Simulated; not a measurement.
CdGeAs2 under a change: Ge on a Cd site (antisite)

The reference is an 8-atom supercell of CdGeAs₂ in the chalcopyrite structure (space group I-42d, No. 122; a = 5.9812 Å, c = 11.2983 Å) at its relaxed geometry.

Perturbation: one Cd atom is replaced by Ge, atoms relaxed at fixed cell, starting from a slightly rattled geometry.

The values are results of r2SCAN/PAW, no SOC, not measurements. Settings: 6×6×6 k-points, 0.01 eV Fermi–Dirac smearing.

```json
[
 {"quantity": "largest displacement of a host atom from its site in the perfect cell", "base": "–", "changed": "0.13 Å", "shift": "–"},
 {"quantity": "mean distance from the defect site to its nearest host atoms", "base": "2.65 Å", "changed": "2.52 Å", "shift": "-0.13 Å"}
]
```

Final structure:

```yaml
crystal:
  lattice:
    - [-2.99061, 2.99061, 5.64915]
    - [2.99061, -2.99061, 5.64915]
    - [5.98122, 0.00000, 0.00000]
  atoms:
    - { symbol: Ge, position: [0.75064, 0.74789, 0.50216] }
    - { symbol: Cd, position: [0.00067, 0.99777, 0.00251] }
    - { symbol: Ge, position: [0.25072, 0.24776, 0.50222] }
    - { symbol: Ge, position: [0.50065, 0.49787, 0.00229] }
    - { symbol: As, position: [0.13579, 0.60306, 0.53207] }
    - { symbol: As, position: [0.60618, 0.13286, 0.47268] }
    - { symbol: As, position: [0.39515, 0.86284, 0.00221] }
    - { symbol: As, position: [0.86550, 0.39255, 0.00213] }
```

In so small a cell the defect repeats every few ångströms: this is an ordered compound, not a dilute defect. Starting moments died away, wholly or in part, for Ge on a Cd site (antisite); another magnetic solution may exist. The defect cell is spin-polarised and ends with 0.2 μB, a fractional moment that hangs on the mesh and smearing.
